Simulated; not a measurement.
For cubic perovskite BaZrO3, r²SCAN (PAW) gives:

| Item | Result |
|---|---|
| equilibrium lattice constant a | 4.205 Å |
| bulk modulus B0 | 163 GPa |
| band gap at the measured cell | 3.76 eV |

### Question
What does Hartree–Fock (PAW) give for the same quantities?

### Answer

- lattice constant a: 4.230 Å (grows by 0.6 %)
- bulk modulus: 171 GPa (goes up by 4.9 %)
- band gap at the measured cell: 13.24 eV (increases by 9.48 eV)

For comparison: lattice constant a 4.191 Å (measured, temperature not stated, no zero-point or thermal correction; as tabulated in Evarestov et al. (2010), arXiv:1010.1170); bulk modulus 189 GPa (measured, temperature not stated, not corrected to a static lattice; as tabulated in Sepliarsky et al. (2023), arXiv:2212.03924); band gap 5.3 eV (measured, temperature not stated, not corrected to a static lattice, first of three measured values (5.3, 4.86, 4.8); as tabulated in Lindman et al. (2015), arXiv:1503.06612).

Changes are worked out from the printed values.

Unless a cell is named, each level is at its own relaxed cell (r²SCAN 14.87, Hartree–Fock 15.14 Å³/atom).

Spin–orbit coupling is included only where a level's name says +SOC; with heavier elements it mostly lowers gaps and can invert bands. Density-functional gaps are differences of (generalised) Kohn–Sham levels.

Caveats: the relaxation could not lower the start's symmetry, so the cell can be a saddle point above a distorted one (r²SCAN, Hartree–Fock). The program's density-functional and Hartree–Fock values are scalar-relativistic unless marked +SOC, with PAW data made under PBE.
